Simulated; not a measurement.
Input for (SrTiO3)4/(CaTiO3)4 cubic perovskite (001) superlattice on SrTiO3 (CaTiO3 held in this type, which need not be the stable form; untilted and non-polar, as the cell's symmetry holds it, where a distortion can lie lower):

Input:
```yaml
crystal:
  lattice:
    - [3.936474429, 0.0, 0.0]
    - [0.0, 3.936474429, 0.0]
    - [0.0, 0.0, 31.152099668]
  atoms:
    - { symbol: Sr, position: [0.0, 0.0, 0.0] }
    - { symbol: O, position: [0.5, 0.5, 0.0] }
    - { symbol: Ti, position: [0.5, 0.5, 0.0631815] }
    - { symbol: O, position: [0.5, 0.0, 0.0631815] }
    - { symbol: O, position: [0.0, 0.5, 0.0631815] }
    - { symbol: Sr, position: [0.0, 0.0, 0.1263631] }
    - { symbol: O, position: [0.5, 0.5, 0.1263631] }
    - { symbol: Ti, position: [0.5, 0.5, 0.1895446] }
    - { symbol: O, position: [0.5, 0.0, 0.1895446] }
    - { symbol: O, position: [0.0, 0.5, 0.1895446] }
    - { symbol: Sr, position: [0.0, 0.0, 0.2527261] }
    - { symbol: O, position: [0.5, 0.5, 0.2527261] }
    - { symbol: Ti, position: [0.5, 0.5, 0.3159076] }
    - { symbol: O, position: [0.5, 0.0, 0.3159076] }
    - { symbol: O, position: [0.0, 0.5, 0.3159076] }
    - { symbol: Sr, position: [0.0, 0.0, 0.3790892] }
    - { symbol: O, position: [0.5, 0.5, 0.3790892] }
    - { symbol: Ti, position: [0.5, 0.5, 0.4422707] }
    - { symbol: O, position: [0.5, 0.0, 0.4422707] }
    - { symbol: O, position: [0.0, 0.5, 0.4422707] }
    - { symbol: Ca, position: [0.0, 0.0, 0.5040892] }
    - { symbol: O, position: [0.5, 0.5, 0.5040892] }
    - { symbol: Ti, position: [0.5, 0.5, 0.5659076] }
    - { symbol: O, position: [0.5, 0.0, 0.5659076] }
    - { symbol: O, position: [0.0, 0.5, 0.5659076] }
    - { symbol: Ca, position: [0.0, 0.0, 0.6277261] }
    - { symbol: O, position: [0.5, 0.5, 0.6277261] }
    - { symbol: Ti, position: [0.5, 0.5, 0.6895446] }
    - { symbol: O, position: [0.5, 0.0, 0.6895446] }
    - { symbol: O, position: [0.0, 0.5, 0.6895446] }
    - { symbol: Ca, position: [0.0, 0.0, 0.7513631] }
    - { symbol: O, position: [0.5, 0.5, 0.7513631] }
    - { symbol: Ti, position: [0.5, 0.5, 0.8131815] }
    - { symbol: O, position: [0.5, 0.0, 0.8131815] }
    - { symbol: O, position: [0.0, 0.5, 0.8131815] }
    - { symbol: Ca, position: [0.0, 0.0, 0.875] }
    - { symbol: O, position: [0.5, 0.5, 0.875] }
    - { symbol: Ti, position: [0.5, 0.5, 0.9368185] }
    - { symbol: O, position: [0.5, 0.0, 0.9368185] }
    - { symbol: O, position: [0.0, 0.5, 0.9368185] }
basis:
  ecutwfc: 420
  ecutrho_ratio: 4
  xc_grid: 2
kpoints:
  mp_grid: { grid: [6, 6, 1] }
hamiltonian:
  xc: pbe
  dispersion: none
  pseudopotentials: { kind: paw }
scf:
  n_extra_bands: 22
  occupations: { method: fermi_dirac, width: 0.01 }
output:
  forces: true
  stress: true
  eigenstates:
    kpoints:
      - [0, 0, 0]
      - [0, 0, 0.5]
      - [0.5, 0.5, 0]
      - [0.5, 0, 0]
      - [0, 0.5, 0]
    e_range: [-4.0, 6.0]
    localisation: true
relax:
  f_tol: 0.02
  max_steps: 60
  cell: { fix: [a, b, angles], stress_tol: 0.08 }
```

Computed with PBE (plane waves to 420 eV, PAW). Scalar-relativistic, without spin–orbit coupling; the runs are not spin-polarised. Its k-point mesh 6×6×1, Fermi–Dirac width 0.01 eV.

Question: What does the end of the output print (band table and long remarks left out, numbers rounded to eight decimals)?

Answer: 
```
SCF converged after 6 iterations
Free energy (F): -55125.154786 eV
Harris-Foulkes:  -55125.154786 eV  (|F-HF|=2.18e-11)
Internal energy: -55125.154786 eV  (E = F + TS)
E sigma→0 (E₀):  -55125.154786 eV
Fermi energy:    10.190794 eV
--- Per-component energies (eV) ---
  E_band       = -2069.814784
  E_kinetic    = 8486.570692
  E_local      = -19796.341802  (includes V_loc(G=0)·N_el)
  E_nonlocal   = 2226.333808
  E_hartree    = 7111.320068
  E_xc         = -3819.620242
  E_vxc        = -4603.811196  (∫ρ·V_xc dr)
  E_paw        = -26360.874946  (= ΣΔE_a)
  E_vpaw       = -2605.266046  (= ΣTr[D̂ρ^β])
  E_aug_tail   = 0.059727  (compensation charges beyond the density's cutoff)
  E_ewald      = -22972.602091
  E_smearing   = 0.000000  (= −TS)
  E_closure    = 0.000000  (closes the sum)
  Σ components = -55125.154786   (vs F -55125.154786, Δ=0.00e0)
--- Forces (eV/Å), atoms counted from 1 ---
  atom   1  Sr    0.00000000     0.00000000    -0.00058579
  atom   2  O     0.00000000     0.00000000     0.00732469
  atom   3  Ti    0.00000000     0.00000000    -0.00759906
  atom   4  O      0.00000000     0.00000000     0.00030318
  atom   5  O      0.00000000     0.00000000     0.00030318
  atom   6  Sr     0.00000000     0.00000000     0.00059884
  atom   7  O      0.00000000     0.00000000     0.00390707
  atom   8  Ti     0.00000000    0.00000000     0.00000000
  atom   9  O     0.00000000    0.00000000     0.00000000
  atom  10  O     0.00000000     0.00000000     0.00000000
  atom  11  Sr     0.00000000     0.00000000    -0.00059884
  atom  12  O      0.00000000     0.00000000    -0.00390707
  atom  13  Ti    0.00000000     0.00000000     0.00759906
  atom  14  O      0.00000000     0.00000000    -0.00030318
  atom  15  O      0.00000000     0.00000000    -0.00030318
  atom  16  Sr    0.00000000     0.00000000     0.00058579
  atom  17  O     0.00000000     0.00000000    -0.00732469
  atom  18  Ti     0.00000000     0.00000000    -0.00040325
  atom  19  O      0.00000000     0.00000000     0.00134892
  atom  20  O      0.00000000     0.00000000     0.00134892
  atom  21  Ca    0.00000000     0.00000000    -0.00181349
  atom  22  O      0.00000000     0.00000000    -0.00033922
  atom  23  Ti    0.00000000     0.00000000     0.00615503
  atom  24  O      0.00000000     0.00000000     0.00013424
  atom  25  O      0.00000000     0.00000000     0.00013424
  atom  26  Ca     0.00000000     0.00000000    -0.00102483
  atom  27  O     0.00000000     0.00000000    -0.00513629
  atom  28  Ti     0.00000000    0.00000000     0.00000000
  atom  29  O     0.00000000    0.00000000     0.00000000
  atom  30  O     0.00000000    0.00000000     0.00000000
  atom  31  Ca     0.00000000     0.00000000     0.00102483
  atom  32  O     0.00000000     0.00000000     0.00513629
  atom  33  Ti    0.00000000    0.00000000    -0.00615503
  atom  34  O      0.00000000     0.00000000    -0.00013424
  atom  35  O      0.00000000     0.00000000    -0.00013424
  atom  36  Ca    0.00000000     0.00000000     0.00181349
  atom  37  O      0.00000000     0.00000000     0.00033922
  atom  38  Ti     0.00000000     0.00000000     0.00040325
  atom  39  O      0.00000000     0.00000000    -0.00134892
  atom  40  O      0.00000000     0.00000000    -0.00134892
  max |Σ_I F_I| component: 8.67e-19 eV/Å
--- Stress (GPa, compression-positive) ---
       -2.384097       0.000000       0.000000
        0.000000      -2.384097       0.000000
        0.000000       0.000000       0.006796
  P = ⅓ Tr σ = -1.5871 GPa (-15.871 kbar)
--- Relaxed structure (5 steps of the walk, 5 accepted, 1 SCFs on fresh bases) ---
  F+E_penalty+E_count = -55125.15478563 eV   max|allowed force component| = 7.599e-3 eV/Å   (the final SCF, on the basis selected at the relaxed cell)
  cell:  # Å, volume = 482.6763 Å³
    - [3.93647443, 0.0, 0.0]
    - [0.0, 3.93647443, 0.0]
    - [0.0, 0.0, 31.14878302]
  atoms:
    - { symbol: Sr, position: [0.0, 0.0, -7.24555047e-5] }
    - { symbol: O, position: [0.50000000, 0.50000000, -8.55166601e-6] }
    - { symbol: Ti, position: [0.50000000, 0.50000000, 0.06315761] }
    - { symbol: O, position: [0.50000000, 0.0, 0.06313652] }
    - { symbol: O, position: [0.0, 0.50000000, 0.06313652] }
    - { symbol: Sr, position: [0.0, 0.0, 0.12635598] }
    - { symbol: O, position: [0.50000000, 0.50000000, 0.12635448] }
    - { symbol: Ti, position: [0.50000000, 0.50000000, 0.18954458] }
    - { symbol: O, position: [0.50000000, 0.0, 0.18954458] }
    - { symbol: O, position: [0.0, 0.50000000, 0.18954458] }
    - { symbol: Sr, position: [0.0, 0.0, 0.25273319] }
    - { symbol: O, position: [0.50000000, 0.50000000, 0.25273469] }
    - { symbol: Ti, position: [0.50000000, 0.50000000, 0.31593156] }
    - { symbol: O, position: [0.50000000, 0.0, 0.31595265] }
    - { symbol: O, position: [0.0, 0.50000000, 0.31595265] }
    - { symbol: Sr, position: [0.0, 0.0, 0.37916163] }
    - { symbol: O, position: [0.50000000, 0.50000000, 0.37909772] }
    - { symbol: Ti, position: [0.50000000, 0.50000000, 0.44244360] }
    - { symbol: O, position: [0.50000000, 0.0, 0.44302921] }
    - { symbol: O, position: [0.0, 0.50000000, 0.44302921] }
    - { symbol: Ca, position: [0.0, 0.0, 0.50402311] }
    - { symbol: O, position: [0.50000000, 0.50000000, 0.50406644] }
    - { symbol: Ti, position: [0.50000000, 0.50000000, 0.56591512] }
    - { symbol: O, position: [0.50000000, 0.0, 0.56592051] }
    - { symbol: O, position: [0.0, 0.50000000, 0.56592051] }
    - { symbol: Ca, position: [0.0, 0.0, 0.62769859] }
    - { symbol: O, position: [0.50000000, 0.50000000, 0.62772092] }
    - { symbol: Ti, position: [0.50000000, 0.50000000, 0.68954458] }
    - { symbol: O, position: [0.50000000, 0.0, 0.68954458] }
    - { symbol: O, position: [0.0, 0.50000000, 0.68954458] }
    - { symbol: Ca, position: [0.0, 0.0, 0.75139058] }
    - { symbol: O, position: [0.50000000, 0.50000000, 0.75136825] }
    - { symbol: Ti, position: [0.50000000, 0.50000000, 0.81317405] }
    - { symbol: O, position: [0.50000000, 0.0, 0.81316866] }
    - { symbol: O, position: [0.0, 0.50000000, 0.81316866] }
    - { symbol: Ca, position: [0.0, 0.0, 0.87506606] }
    - { symbol: O, position: [0.50000000, 0.50000000, 0.87502273] }
    - { symbol: Ti, position: [0.50000000, 0.50000000, 0.93664557] }
    - { symbol: O, position: [0.50000000, 0.0, 0.93605996] }
    - { symbol: O, position: [0.0, 0.50000000, 0.93605996] }
```

Cost: very roughly 6 core-minutes.
